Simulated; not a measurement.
Cubic perovskite RbZnF3, treated with HSE06 (PAW).

Run with plane-wave cutoff 500 eV, 6×6×6 k mesh, Fermi–Dirac smearing 0.05 eV, scalar-relativistic PAW data made under PBE.

Cell (relaxed at this level):

```yaml
crystal:
  lattice:
    - [4.13927, 0.00000, 0.00000]
    - [0.00000, 4.13927, 0.00000]
    - [0.00000, 0.00000, 4.13927]
  atoms:
    - { symbol: Rb, position: [0.00000, 0.00000, 0.00000] }
    - { symbol: Zn, position: [0.50000, 0.50000, 0.50000] }
    - { symbol: F, position: [0.50000, 0.00000, 0.50000] }
    - { symbol: F, position: [0.00000, 0.50000, 0.50000] }
    - { symbol: F, position: [0.50000, 0.50000, 0.00000] }
```

Problem. Predict the band gap.

Solution. 
* **band gap**: 6.26 eV (on the SCF k mesh)

Note: exact exchange on metals is sensitive to the k mesh and can open a false gap.

Spin–orbit coupling is not included.

The program is an electronic-structure code.
